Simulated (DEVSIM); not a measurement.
Device: W/Ta2O5/n-Si capacitor, at 300 K.

```tsv
layer (left to right)	material	thickness (nm)	Nd (cm⁻³)
1	Ta2O5	4.60	-
2	Si	470	1.5e18
```

Metal gate on the left, work function 4.6 eV. Fixed charge at the semiconductor interface -1.2e11 cm⁻² (in units of +e); no interface traps.

This is a model device: material constants are rounded textbook-type values typed into the input, and sizes, dopings and lifetimes were drawn at random. Values at 300 K.

| parameter | Ta2O5 | Si |
|---|---|---|
| gap (eV) | 4.4 | 1.124 |
| affinity (eV) | 3.3 | 4.05 |
| permittivity | 24 | 11.7 |
| Nc (cm⁻³) | - | 2.86e19 |
| Nv (cm⁻³) | - | 3.1e19 |

Model (solved in DEVSIM): 1D Poisson equation in equilibrium, Boltzmann statistics, complete ionisation; no quantum confinement or tunnelling. Metal contacts follow the ideal Schottky-Mott rule: no Fermi-level pinning, no interface dipoles.

The gate work function was swept, all else fixed.

| gate work function (eV) | flat-band voltage (V) | threshold voltage (band bending 2φF) (V) |
|---|---|---|
| 4.3 | 0.18 | -0.94 |
| 4.45 | 0.33 | -0.79 |
| 4.6 | 0.48 | -0.64 |
| 4.75 | 0.63 | -0.49 |
| 4.9 | 0.78 | -0.34 |

From the first row to the last the flat-band voltage goes from 0.18 to 0.78. From the first row to the last the threshold voltage (band bending 2φF) goes from -0.94 to -0.34.
